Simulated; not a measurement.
Starting structure for a constructed model of the (110) surface of bcc W, a layer of Zn in place of the second plane (bottom of the slab: a bare face, its two planes held).

```xyz
6
Lattice="2.7577 0.0000 0.0000 -0.9192 2.6000 0.0000 0.0000 0.0000 27.0000" Properties=species:S:1:pos:R:3 pbc="T T T"
W      0.9192     1.3000     8.1109
W      0.0000     0.0000    10.3626
W      0.9192     1.3000    12.6142
W      0.0000     0.0000    14.8658
Zn     0.9192     1.3000    16.8774
W      0.0000     0.0000    18.8891
```

Computed with PBE (plane waves to 420 eV, PAW).

Model: 6-atom slab, 10.8 Å thick at the start with caps and adatoms (thin: gaps and levels are the slab's own), 14x14x1 mesh, Fermi-Dirac 0.1 eV, dipole correction, 2 atoms held, the rest relaxed; start symmetry kept, larger cells not searched; no spin, no spin-orbit, no U. Held atoms (counted from 1): 1, 2.

Task: Which atoms move most when this structure relaxes, how far, and what energy is gained?

Result: the energy falls by 0.22 eV. It is one candidate, not shown to be the stable structure of the face. Moves over a fifth of the largest (Å, atoms counted from 1):

| atom | Δx | Δy | Δz |
|---|---|---|---|
| W6 | 0.00 | 0.00 | 0.36 |
| Zn5 | 0.00 | 0.00 | 0.19 |

Path of the relaxation:

```json
[
 {"step": "1", "E − E_final (eV)": "0.225", "largest force component (eV/Å)": "1.548"},
 {"step": "2", "E − E_final (eV)": "0.051", "largest force component (eV/Å)": "0.821"},
 {"step": "3", "E − E_final (eV)": "0.001", "largest force component (eV/Å)": "0.154"},
 {"step": "4", "E − E_final (eV)": "0.000", "largest force component (eV/Å)": "0.016"},
 {"step": "5", "E − E_final (eV)": "0.000", "largest force component (eV/Å)": "0.015"}
]
```
